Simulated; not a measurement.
**Fermi-surface data of CoPtO2 (R-3m)**

Data:

```
CELL_PARAMETERS angstrom
      1.40388     0.81053     5.91184
     -1.40388     0.81053     5.91184
      0.00000    -1.62107     5.91184
ATOMIC_POSITIONS crystal
  Co 0.50000 0.50000 0.50000
  Pt 0.00000 0.00000 0.00000
  O  0.88776 0.88776 0.88776
  O  0.11224 0.11224 0.11224
```

Method: PBEsol, rigid bands (plane waves, PAW, scalar-relativistic). Cell: cell and atoms relaxed with PBEsol.

```json
{
 "density of states at the Fermi level": "0.557 states/(eV·cell), both spins",
 "bare Sommerfeld coefficient": "0.33 mJ/(mol of atoms·K²)",
 "drude_plasma_energy": "5.6 (x), 5.6 (y), 0.26 (z) eV",
 "root-mean-square Fermi velocity": "7.6e5 m/s",
 "resistivity times τ": "15.6 (x), 15.6 (y), 7000 (z) ×10⁻²² Ω·m·s"
}
```

A metal at this level (no band gap); rigid bands, thermally averaged at 300 K, both spins. Spin-orbit coupling is left out, which matters with elements this heavy. τ is one relaxation time for all states. The z values of the plasma energy and resistivity are only rough: out-of-plane transport is very weak here and shifts strongly with the k-mesh (18×18×18) and with small shifts of the Fermi level.

Computed structure with no diffraction record at hand here (it may be known, metastable or hypothetical): CoPtO2 (R-3m). Treated as nonmagnetic (a ferromagnetic start lost its moment, other orders weren't tried): CoPtO2 (R-3m).
